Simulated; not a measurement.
A periodic model of molten Hf18O36C: The frame is taken from the liquid, at a set temperature of 3300 K (mean kinetic temperature of the stretch 3300 K), run with the CHGNet potential and a short-range wall. O atoms were pushed apart under 1.9 Å during the dynamics, to hinder bonds among them. The volume is set by the preparation, not predicted. It is a model cell: composition and starting density were chosen by hand, and all elements were melted together. Levels lie close to the Fermi energy in this frame, and no moments were tried. The stretch lasted under a few ps.

```
Hf18CO36
1.0
    8.91286     0.00000     0.00000
    0.00000     8.91286     0.00000
    0.00000     0.00000     8.91286
Hf O C
18 36 1
Direct
  0.14519   0.58443   0.32969
  0.57049   0.34832   0.78706
  0.24640   0.48125   0.91566
  0.95734   0.39159   0.64180
  0.72966   0.07914   0.64450
  0.48582   0.98094   0.33797
  0.72259   0.75699   0.45043
  0.04646   0.74280   0.66235
  0.12698   0.24622   0.21121
  0.94151   0.98376   0.28412
  0.18036   0.06823   0.65582
  0.53437   0.31335   0.17027
  0.42273   0.74768   0.63475
  0.23248   0.87022   0.06087
  0.45587   0.40891   0.48427
  0.86425   0.52748   0.25831
  0.53656   0.97792   0.94552
  0.88346   0.25094   0.97512
  0.56996   0.56063   0.63615
  0.72942   0.79368   0.95531
  0.62832   0.84582   0.64018
  0.36148   0.99938   0.56031
  0.07286   0.80492   0.21740
  0.11210   0.08980   0.09011
  0.45864   0.17015   0.91213
  0.90360   0.16727   0.54350
  0.79246   0.35496   0.77401
  0.32627   0.31259   0.15036
  0.36784   0.84581   0.89833
  0.21470   0.73562   0.49841
  0.88821   0.58085   0.49060
  0.19865   0.57705   0.71199
  0.48815   0.78046   0.41297
  0.57469   0.09869   0.16122
  0.71745   0.40150   0.03728
  0.00905   0.44274   0.11104
  0.76223   0.08188   0.87112
  0.19273   0.63191   0.07361
  0.57800   0.23248   0.60206
  0.63718   0.45742   0.31717
  0.98769   0.74077   0.89382
  0.36356   0.37556   0.68296
  0.89834   0.19055   0.20243
  0.40037   0.83908   0.19372
  0.45095   0.23789   0.36005
  0.33396   0.51528   0.33678
  0.06715   0.28123   0.84430
  0.14655   0.96174   0.80986
  0.87393   0.86663   0.56394
  0.13382   0.05736   0.43534
  0.05816   0.36885   0.40541
  0.69792   0.96279   0.37627
  0.80514   0.72660   0.23213
  0.47252   0.46481   0.98388
  0.85833   0.75400   0.92657
```

Method: PBE, scalar-relativistic without spin-orbit coupling (plane waves to 420 eV, PAW). Sampling: the zone centre alone; Fermi-Dirac width 0.1 eV; no spin polarisation. One k-point is coarse where levels lie close to the Fermi energy, as here: forces can move by some tenths of an eV/Å on a denser mesh.

**Question.** What static pressure (without the ions' kinetic part) does the frame have on this sampling and cutoff?

**Answer.** 10.90 GPa

**Question.** Give the forces on the atoms.

**Answer.** 
```csv
atom,Fx,Fy,Fz
Hf1,1.16,4.28,0.09
Hf2,-3.13,3.02,4.75
Hf3,1.42,-1.19,1.54
Hf4,2.14,-0.24,-2.33
Hf5,1.08,-2.59,-1.75
Hf6,-3.48,3.80,1.23
Hf7,-2.17,-3.52,1.41
Hf8,0.22,0.56,-1.81
Hf9,2.74,6.06,5.92
Hf10,1.08,-0.82,2.85
Hf11,1.77,7.31,-7.43
Hf12,2.95,2.80,-3.36
Hf13,-0.72,0.90,-1.35
Hf14,-3.77,-1.10,1.46
Hf15,1.15,1.16,0.40
Hf16,-5.63,-4.94,-1.56
Hf17,2.13,1.08,2.21
Hf18,-1.56,1.41,0.90
O19,-0.26,0.51,-0.22
O20,2.88,-0.62,-0.88
O21,-1.28,2.25,3.18
O22,2.41,-1.44,1.18
O23,-0.99,1.75,1.47
O24,0.06,-7.37,-3.44
O25,0.28,0.43,-1.82
O26,-0.43,1.03,1.95
O27,0.57,0.08,-0.77
O28,-5.55,-0.13,-2.49
O29,2.97,-1.60,-3.66
O30,-1.11,-0.46,-0.10
O31,0.99,-0.08,-0.03
O32,-0.39,0.72,2.42
O33,1.57,-3.79,2.97
O34,1.10,-3.09,-2.44
O35,2.27,-1.87,0.15
O36,1.46,-1.76,-0.47
O37,-0.30,-0.49,-0.06
O38,2.00,0.00,-1.60
O39,1.98,-1.78,-0.78
O40,1.39,0.59,1.58
O41,-0.15,0.69,1.03
O42,-1.28,-1.13,1.44
O43,-1.98,-0.99,0.14
O44,-0.55,1.80,-2.76
O45,-0.79,-3.57,1.48
O46,1.99,-0.64,0.14
O47,0.95,1.57,-1.60
O48,-2.95,-6.22,6.57
O49,2.97,0.99,0.59
O50,-2.78,-0.30,-5.08
O51,0.12,2.03,0.45
O52,2.99,2.35,-0.43
O53,-0.49,2.13,0.46
O54,-2.65,0.69,-2.86
C55,-4.41,-0.25,1.11
```
(forces in eV/Å)
